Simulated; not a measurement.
TaS₂ (R3m, No. 160, 3 atoms in the cell; start mp-10014; a measured phase of this formula has another space group)

These are PBE-D3(BJ) (PAW) values and carry that method's errors.

Cell: relaxed at this level.

| Property | Result |
|---|---|
| interlayer binding energy | 34.7 meV/Å² |
| layer repeat distance | 5.957 Å |

Note: a polar monolayer was run without dipole correction; the relaxation could not lower the start's symmetry, so the cell can be a saddle point above a distorted one.

Spin–orbit coupling is not included.

The computed numbers hold no vibrational or temperature effects.

A start named mp-… is a Materials Project structure, which need not be a measured phase.
